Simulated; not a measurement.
Take YNi₂B₂C (space group I4/mmm, No. 139; a = 3.502 Å, c = 10.330 Å; non-magnetic; a cell from a computed database, its experimental status unchecked) as the base.

Level of theory: plane-wave PAW DFT at the PBEsol level (unnamed code 420 eV), spin-orbit coupling left out.

Before the change:

```
Quantity       Value
--------  ----------
Density   6.29 g/cm³
```

One thing is altered: every C is replaced by Sn; the structure is relaxed again.

Problem. What happens to the density?

Solution. The density increases by 0.59 g/cm³ (6.29 g/cm³ → 6.88 g/cm³).

Stability against distortions was not tested. As relaxed here, YNi2SnB2 is a hypothetical phase, not in the database extracts checked. Seeded moments were not kept for C → Sn and the base. The final runs are not spin-polarised. An odd electron count without spin: YNi2SnB2 and YNi2B2C.
